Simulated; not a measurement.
# Effect of holes 7.0×10^21 cm⁻³ on GeSe

Start from GeSe (space group Pnma, No. 62; a = 10.9614 Å, b = 3.8757 Å, c = 4.4321 Å; layered, stacked along the Cartesian x axis).

Modification: hole doping at 7.0×10^21 cm⁻³ (1.32 per cell), with a uniform compensating background at fixed cell and a 300 K Fermi–Dirac width.

All numbers come from DFT with PBE-D3(BJ), PAW potentials and a 420 eV plane-wave cutoff, spin-orbit coupling left out. Settings: 5×12×11 k-points, 0.0259 eV Fermi–Dirac smearing.

```csv
quantity,base,changed,shift
gap between the host's bands,0.73 eV,0.87 eV,+0.14 eV
gap character,"indirect, Γ–Z (67 % along) → k = (0, 0, 0.083)","indirect, Γ–Z (67 % along) → k = (0, 0, 0.091) in the run's primitive reciprocal basis",–
largest internal atomic displacement,–,0.045 Å,–
Fermi level relative to the doped band's edge (positive inside the band; to 0.05 eV),–,+0.60 eV,–
```

The conduction band minimum is read off sampled k-points, so its small difference in k between the two cells is not a resolved shift.

Cost of the whole job for the changed cell (relaxation, final SCF and bands): roughly 12 core-minutes.

Carriers are added with a uniform compensating background; total energy and stress of such cells depend on the potential's zero and are not compared; many-body gap narrowing is missing at this level. Whether these cells are dynamically stable was not tested. The D3 term's C6 switches between coordination references near this geometry, which can add small steps to energies.
